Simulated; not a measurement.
Abridged output:

```
Pseudopotential: Si, paw, valence charge 4
Pseudopotential: Mg, paw, valence charge 10
Crystal: 3 atoms, lattice volume = 63.656 Å³
Basis set: ecut = 500 eV, 1639 PW (Γ), exchange–correlation on 144×144×144 points (64 copies of the dense FFT grid, shifted against one another)
Bands: 16, of which v1, the nominal top of the filled ones, is band 12 counted from 1 (11 counted from 0)
Symmetry: 48 space group operations
k-points: 35 of 729
Functional: x = r2scan, c = r2scan; τ floored in thin density (d = 2e-4 eV/Å³)
SCF iter   1: F=—  HF=-4492.468636 eV  |F-HF|=—  |Δ(HF+E_count)|=         —  Δρ=6.88e-3  dr2=2.44e-2  dr2_τ=5.00e-3  ethr=1.77e-3  ⟨swp⟩=5.7  Hψ=3122  notcnv=0
SCF iter   2: F=—  HF=-4492.489513 eV  |F-HF|=—  |Δ(HF+E_count)|=   2.09e-2  Δρ=2.00e-3  dr2=1.59e-3  dr2_τ=6.68e-5  ethr=1.02e-4  ⟨swp⟩=2.3  Hψ=1376  notcnv=0
SCF 1 converged in 7 iterations: F = -4492.489687 eV  dr2 = 3.01e-12
SCF converged after 7 iterations
Free energy (F): -4492.489687 eV
Internal energy: -4492.489621 eV  (E = F + TS)
E sigma→0 (E₀):  -4492.489654 eV
Entropy (-TS):   -0.000065 eV (-0.022 meV/atom)
Fermi energy:    6.121414 eV
--- Forces (eV/Å), atoms counted from 1 ---
  atom   1  Si    -0.00000000     0.00000000     0.00000000
  atom   2  Mg    -0.00000000     0.00000000     0.00000000
  atom   3  Mg     0.00000000     0.00000000    -0.00000000
--- Stress (GPa, compression-positive) ---
       -0.005224       0.000000       0.000000
       -0.000000      -0.005224       0.000000
       -0.000000       0.000000      -0.005224
  P = ⅓ Tr σ = -0.0052 GPa (-0.052 kbar)
```

Task: What was computed, and what are the main results?

Result: Mg2Si, 3 atoms in the cell, with r2SCAN, PAW, 500 eV (scalar-relativistic without spin-orbit coupling). The last SCF converged to F = -4492.489687 eV, or -1497.4966 eV per atom, at a pressure of -0.01 GPa. The total energy compares only with runs of the same code, potentials and settings.

Stability against distortions was not tested. The cell was made from Mg2Sn by this change: Sn → Si.
